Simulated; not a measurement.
## F on the 1x1 (100) surface of rock-salt HfC (cut with top plane C + Hf), one in a 1x1 cell, started at the site 'hollow C-C-Hf-Hf'

Calculation: PBE (plane waves to 420 eV, PAW).

Set-up: 9 atoms, 7.0 Å thick at the start under the adsorbate (thin: gaps and levels are the slab's own); mesh 8x8x1; 0.1 eV smearing; dipole correction on; 4 atoms held, the rest relaxed; symmetry of the start imposed; no spin, no spin-orbit, no U, no dispersion correction. At the end it is bonded to Hf. In PBE this state lies 0.29 eV over the lowest of the starts that converged ('top Hf').

```json
{
 "adsorption energy against ½ F2(g)": "-2.61 eV",
 "work_function_of_the_top_face": "6.80 eV",
 "change_of_the_work_function": "2.82 eV",
 "change_of_the_step_from_the_bottom_to_the_top_vacuum_level_against_the_clean_slab": "2.74 eV",
 "energy_released_by_relaxation": "0.72 eV",
 "height of the binding atom over the mean of the host atoms within 0.3 Å of the top one": "1.536 Å",
 "nearest_host_atoms_of_the_binding_atom": "Hf at 2.25 Å, C at 2.50 Å, Hf at 4.35 Å",
 "largest_move_of_a_host_atom": "0.26 Å",
 "cost": "around 2.6 core-minutes (rough)"
}
```

A negative adsorption energy means that the adsorbate is more stable on the surface than in its reference.
